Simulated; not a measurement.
**zincblende GaP (F-43m) under hydrostatic pressure**

Cell and atoms are relaxed with PBEsol to each stress (compression positive); bands and masses by PBEsol with spin-orbit coupling, rigid bands (plane waves, PAW).

Space group F-43m (No. 216); a = 5.4384 Å, b = 5.4384 Å, c = 5.4384 Å, α = 90.00°, β = 90.00°, γ = 90.00°

```tsv
atom	site	symmetry	x	y	z
Ga	4a	-43m	0.0000	0.0000	0.0000
P	4d	-43m	0.7500	0.7500	0.7500
```
(The calculation used a cell of 2 atoms; values per cell refer to that cell.)

| stress (GPa) | ln(V/V₀) (%) | gap (eV) | mean mₑ* |
|---|---|---|---|
| -2.00 | 2.49 | 1.470 | 0.32 |
| 0 | 0 | 1.427 | 0.35 |
| 2.00 | -2.23 | 1.384 | 0.35 |
| 5.00 | -5.23 | 1.325 | 0.34 |
| 10.00 | -9.53 | 1.231 | 0.34 |

 Masses are conductivity masses at 300 K in electron masses, harmonic means over x, y and z. The k-mesh is 8×8×8 at -2 GPa and 10×10×10 at the other loads, so the lower mass at -2 GPa may come partly from the mesh.

**Question.** Estimate the bulk modulus from the two loads next to zero.

**Answer.** B ≈ −Δp/Δln V = 4.00 GPa/4.72 % = 85 GPa (PBEsol), a mean over this interval.

**Question.** How fast does the gap move on either side of zero load?

**Answer.** Under tension, (1.470 − 1.427) eV over -2.00 GPa = -22 meV/GPa, or about 1.7 eV per unit ln V; under compression, (1.384 − 1.427) eV over 2.00 GPa = -22 meV/GPa, or about 1.9 eV per unit ln V. The two slopes agree within 1 meV/GPa; gaps are resolved to about 0.01 eV, which allows 10 meV/GPa, so these rows don't tell them apart.

Masses are those of dilute carriers in rigid bands with one relaxation time, without polarons. Third decimals of gaps are kept for the arithmetic. Every relaxation keeps the zincblende phase (space group F-43m under this load), so a transition, a distortion that breaks the symmetry or fracture can't show.
